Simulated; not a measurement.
The parent structure is Cs2AgBiBr6 (space group Fm-3m, No. 225; a = 11.477 Å). Axes: x, y, z lie along the cube axes.

Level of theory: PBE (plane waves to 420 eV, PAW, no spin-orbit coupling), earlier PAW set.

Strains are applied to the cell and any free atomic positions relax; under biaxial strain the out-of-plane vector relaxes too.

One change was made to it. Results:

```tsv
quantity	base	after
electron mass	0.35 mₑ along k, 0.26 mₑ across (at L)	0.33 mₑ along k, 0.27 mₑ across (at L)
band gap	1.33 eV	1.52 eV
```

Task: What was done to the base?
A) isotropic strain +4.08 %
B) tensor shear ε_xy = +2.65 %
C) biaxial strain +2.75 %, plane normal [111], relaxed out of plane

Result: A, isotropic strain +4.08 %. For comparison, the band gap in the other runs: biaxial strain +2.75 %, plane normal [111], relaxed out of plane gives 1.31 eV; tensor shear ε_xy = +2.65 % gives 1.30 eV.

Spin-orbit coupling, missing from the scalar runs, can matter with Bi. Effective masses come from finite differences of ±0.01 Å⁻¹. Along k means along the line from Γ to the band edge. Stability against distortions was not tested.

The program is a code for electronic structure.
